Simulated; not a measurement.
Consider a (110) superlattice of 11 layers of CdSe and 3 of CdTe (both in the zinc blende type), in-plane lattice that of CdTe; the cell holds Cd14Se11Te3 (CdSe held in this type, which need not be the stable form).

Level of theory: PBE (plane waves to 420 eV, PAW). No spin–orbit coupling; with elements this heavy it can move edges by tenths of an eV. Its k-point mesh 5×4×1, Fermi–Dirac width 0.01 eV.

Predict its period and gap.


- period: 29.88 Å
- in-plane lattice vector: 4.680 Å
- strain of bulk CdSe held on this lattice, in plane and along the normal: +6.8 % along both in-plane axes, then -5.05 %
- PBE gap of the superlattice over the mesh and listed points off it: 0.06 eV
